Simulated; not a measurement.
# Zn: response to strain

The reference is Zn in the hcp (Mg type) structure (space group P6_3/mmc, No. 194; a = 2.6129 Å, c = 4.7815 Å; relaxed with 0.1 eV smearing). Axes: x lies along a and z along c of the hexagonal cell.

Strains are applied to the cell and any free atomic positions relax; under biaxial strain the out-of-plane vector relaxes too.

Level of theory: PBEsol, no spin-orbit coupling.

Candidates:
(a) biaxial strain −1.00 %, plane normal [001], relaxed out of plane
(b) biaxial strain −2.00 %, plane normal [001], relaxed out of plane
(c) biaxial strain +3.00 %, plane normal [001], relaxed out of plane
(d) biaxial strain −1.50 %, plane normal [001], relaxed out of plane
(e) biaxial strain +0.50 %, plane normal [001], relaxed out of plane

Task: Order them by out-of-plane strain, lowest first.

Result: (c) biaxial strain +3.00 %, plane normal [001], relaxed out of plane (-5.94 %), (e) biaxial strain +0.50 %, plane normal [001], relaxed out of plane (-0.38 %), (a) biaxial strain −1.00 %, plane normal [001], relaxed out of plane (+1.29 %), (d) biaxial strain −1.50 %, plane normal [001], relaxed out of plane (+1.97 %), (b) biaxial strain −2.00 %, plane normal [001], relaxed out of plane (+3.02 %)

The out-of-plane strains are rough values: the c axis of Zn is soft and depends strongly on k-mesh and smearing. The unstrained cell relaxes to c = 4.78 Å with a 25×25×13 mesh and 0.1 eV smearing (the reference here), but to 4.66 Å with 20×20×10 and 0.05 eV. The strained cells used 25×25×12 and 0.1 eV.

Whether these cells are dynamically stable was not tested.
